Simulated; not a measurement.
Start of a relaxation of (Mg,Al)(Si,Al)N2 alloy cell Al2MgN4Si (beta-NaFeO2 type (Pna2_1) start), prepared with a machine-learned potential:

```yaml
crystal:
  lattice:
    - [-5.36791, -6.35528, -5.04383]
    - [5.38670, 6.34182, -5.04657]
    - [5.37055, -6.34405, 5.02678]
  atoms:
    - { symbol: Al, position: [0.56255, 0.79327, 0.34937] }
    - { symbol: Mg, position: [0.56468, 0.29812, 0.85716] }
    - { symbol: Al, position: [0.06654, 0.79466, 0.85867] }
    - { symbol: Mg, position: [0.06323, 0.29191, 0.35312] }
    - { symbol: Mg, position: [0.19266, 0.95711, 0.64567] }
    - { symbol: Al, position: [0.18518, 0.45682, 0.14011] }
    - { symbol: Al, position: [0.69102, 0.96051, 0.14757] }
    - { symbol: Mg, position: [0.69149, 0.46187, 0.64590] }
    - { symbol: Al, position: [0.06702, 0.21415, 0.77346] }
    - { symbol: Mg, position: [0.05787, 0.70301, 0.26472] }
    - { symbol: Al, position: [0.56925, 0.21206, 0.26933] }
    - { symbol: Mg, position: [0.55936, 0.70612, 0.77109] }
    - { symbol: Al, position: [0.68590, 0.54130, 0.23039] }
    - { symbol: Mg, position: [0.69019, 0.04128, 0.73056] }
    - { symbol: Mg, position: [0.19094, 0.54661, 0.72326] }
    - { symbol: Al, position: [0.19239, 0.04979, 0.23758] }
    - { symbol: Si, position: [0.43342, 0.03695, 0.47050] }
    - { symbol: Al, position: [0.43952, 0.53759, 0.97856] }
    - { symbol: Si, position: [0.93950, 0.04319, 0.97863] }
    - { symbol: Al, position: [0.93826, 0.53818, 0.47639] }
    - { symbol: Si, position: [0.80397, 0.20289, 0.51916] }
    - { symbol: Al, position: [0.82121, 0.72165, 0.03343] }
    - { symbol: Al, position: [0.31286, 0.21040, 0.02538] }
    - { symbol: Si, position: [0.31467, 0.71398, 0.51899] }
    - { symbol: Si, position: [0.93440, 0.96238, 0.39911] }
    - { symbol: Si, position: [0.93949, 0.46006, 0.90138] }
    - { symbol: Al, position: [0.43188, 0.96029, 0.89291] }
    - { symbol: Al, position: [0.44306, 0.46524, 0.40254] }
    - { symbol: Si, position: [0.30826, 0.28344, 0.59744] }
    - { symbol: Al, position: [0.31390, 0.78999, 0.09949] }
    - { symbol: Si, position: [0.81281, 0.29157, 0.10171] }
    - { symbol: Al, position: [0.81882, 0.79171, 0.60868] }
    - { symbol: N, position: [0.85990, 0.08987, 0.36676] }
    - { symbol: N, position: [0.89055, 0.60522, 0.87766] }
    - { symbol: N, position: [0.37282, 0.10532, 0.87033] }
    - { symbol: N, position: [0.37094, 0.60551, 0.35336] }
    - { symbol: N, position: [0.98640, 0.75174, 0.64703] }
    - { symbol: N, position: [0.98333, 0.25969, 0.12471] }
    - { symbol: N, position: [0.50022, 0.77182, 0.14436] }
    - { symbol: N, position: [0.46363, 0.23553, 0.61714] }
    - { symbol: N, position: [0.89560, 0.02295, 0.78703] }
    - { symbol: N, position: [0.85399, 0.49202, 0.26107] }
    - { symbol: N, position: [0.37676, 0.02043, 0.27581] }
    - { symbol: N, position: [0.36402, 0.48197, 0.76284] }
    - { symbol: N, position: [0.99763, 0.87736, 0.24634] }
    - { symbol: N, position: [0.96449, 0.33102, 0.72177] }
    - { symbol: N, position: [0.47188, 0.84211, 0.71321] }
    - { symbol: N, position: [0.49821, 0.35151, 0.23253] }
    - { symbol: N, position: [0.11091, 0.10831, 0.58782] }
    - { symbol: N, position: [0.12258, 0.58725, 0.07884] }
    - { symbol: N, position: [0.63672, 0.10814, 0.10069] }
    - { symbol: N, position: [0.62696, 0.60897, 0.59162] }
    - { symbol: N, position: [0.75916, 0.78444, 0.40132] }
    - { symbol: N, position: [0.77692, 0.29485, 0.92141] }
    - { symbol: N, position: [0.25442, 0.78751, 0.91085] }
    - { symbol: N, position: [0.26295, 0.27434, 0.41001] }
    - { symbol: N, position: [0.61557, 0.02691, 0.50506] }
    - { symbol: N, position: [0.63528, 0.54618, 0.04081] }
    - { symbol: N, position: [0.11521, 0.02754, 0.03081] }
    - { symbol: N, position: [0.13349, 0.54312, 0.50831] }
    - { symbol: N, position: [0.27508, 0.85209, 0.46836] }
    - { symbol: N, position: [0.24812, 0.35170, 0.97921] }
    - { symbol: N, position: [0.77442, 0.87711, 0.99478] }
    - { symbol: N, position: [0.75754, 0.33136, 0.46594] }
```

The numbers are results of PBE (plane waves to 420 eV, PAW), not measurements. Scalar-relativistic, without spin–orbit coupling. Its k-point mesh 3×3×3, Fermi–Dirac width 0.01 eV.

Held fixed: nothing of the cell; free forces relaxed under 0.03 eV/Å.

What does it relax into, and how much energy is released?

The energy falls by 0.135 eV, and the end has space group P1.

```yaml
crystal:
  lattice:
    - [-5.39296, -6.33281, -5.03475]
    - [5.42159, 6.31039, -5.03651]
    - [5.40026, -6.31654, 5.00640]
  atoms:
    - { symbol: Al, position: [0.56364, 0.79498, 0.34904] }
    - { symbol: Mg, position: [0.56312, 0.29838, 0.85788] }
    - { symbol: Al, position: [0.06771, 0.79564, 0.85709] }
    - { symbol: Mg, position: [0.06519, 0.29554, 0.35543] }
    - { symbol: Mg, position: [0.19446, 0.95892, 0.64545] }
    - { symbol: Al, position: [0.18655, 0.45787, 0.14167] }
    - { symbol: Al, position: [0.69086, 0.96075, 0.14630] }
    - { symbol: Mg, position: [0.69357, 0.46240, 0.64559] }
    - { symbol: Al, position: [0.06673, 0.21303, 0.77443] }
    - { symbol: Mg, position: [0.06092, 0.70535, 0.26508] }
    - { symbol: Al, position: [0.56882, 0.21195, 0.26822] }
    - { symbol: Mg, position: [0.56158, 0.70699, 0.76823] }
    - { symbol: Al, position: [0.68750, 0.54180, 0.22985] }
    - { symbol: Mg, position: [0.69214, 0.04490, 0.73069] }
    - { symbol: Mg, position: [0.19526, 0.54935, 0.72542] }
    - { symbol: Al, position: [0.19042, 0.04997, 0.23803] }
    - { symbol: Si, position: [0.43245, 0.03685, 0.47072] }
    - { symbol: Al, position: [0.43933, 0.53807, 0.97789] }
    - { symbol: Si, position: [0.93876, 0.04354, 0.97949] }
    - { symbol: Al, position: [0.94015, 0.53920, 0.47757] }
    - { symbol: Si, position: [0.80396, 0.20330, 0.51904] }
    - { symbol: Al, position: [0.81929, 0.71917, 0.03225] }
    - { symbol: Al, position: [0.31410, 0.21096, 0.02429] }
    - { symbol: Si, position: [0.31518, 0.71344, 0.51956] }
    - { symbol: Si, position: [0.93587, 0.96349, 0.40024] }
    - { symbol: Si, position: [0.93776, 0.45897, 0.90080] }
    - { symbol: Al, position: [0.43115, 0.95892, 0.88980] }
    - { symbol: Al, position: [0.44370, 0.46411, 0.40343] }
    - { symbol: Si, position: [0.30974, 0.28402, 0.59805] }
    - { symbol: Al, position: [0.31196, 0.78937, 0.09902] }
    - { symbol: Si, position: [0.81283, 0.29216, 0.10154] }
    - { symbol: Al, position: [0.81748, 0.78997, 0.60942] }
    - { symbol: N, position: [0.86128, 0.09175, 0.36911] }
    - { symbol: N, position: [0.88911, 0.60473, 0.87763] }
    - { symbol: N, position: [0.37144, 0.10437, 0.87000] }
    - { symbol: N, position: [0.37130, 0.60630, 0.35618] }
    - { symbol: N, position: [0.98632, 0.75132, 0.64490] }
    - { symbol: N, position: [0.98256, 0.25846, 0.12499] }
    - { symbol: N, position: [0.49763, 0.76984, 0.14063] }
    - { symbol: N, position: [0.46517, 0.23556, 0.61782] }
    - { symbol: N, position: [0.89332, 0.01974, 0.78617] }
    - { symbol: N, position: [0.85668, 0.49317, 0.26161] }
    - { symbol: N, position: [0.37350, 0.01731, 0.27502] }
    - { symbol: N, position: [0.36731, 0.48294, 0.76263] }
    - { symbol: N, position: [0.99563, 0.87556, 0.24651] }
    - { symbol: N, position: [0.96390, 0.33189, 0.72207] }
    - { symbol: N, position: [0.47311, 0.84232, 0.71348] }
    - { symbol: N, position: [0.49699, 0.35281, 0.23261] }
    - { symbol: N, position: [0.11244, 0.10894, 0.58887] }
    - { symbol: N, position: [0.12054, 0.58583, 0.07890] }
    - { symbol: N, position: [0.63506, 0.10759, 0.09765] }
    - { symbol: N, position: [0.62615, 0.60650, 0.59208] }
    - { symbol: N, position: [0.76140, 0.78564, 0.40359] }
    - { symbol: N, position: [0.77414, 0.29359, 0.92056] }
    - { symbol: N, position: [0.25405, 0.78623, 0.90993] }
    - { symbol: N, position: [0.26244, 0.27374, 0.41045] }
    - { symbol: N, position: [0.61441, 0.02761, 0.50457] }
    - { symbol: N, position: [0.63290, 0.54386, 0.03957] }
    - { symbol: N, position: [0.11428, 0.02737, 0.03034] }
    - { symbol: N, position: [0.13385, 0.54316, 0.51019] }
    - { symbol: N, position: [0.27454, 0.85136, 0.46942] }
    - { symbol: N, position: [0.24918, 0.35251, 0.98133] }
    - { symbol: N, position: [0.77199, 0.87486, 0.99321] }
    - { symbol: N, position: [0.75718, 0.33180, 0.46644] }
```
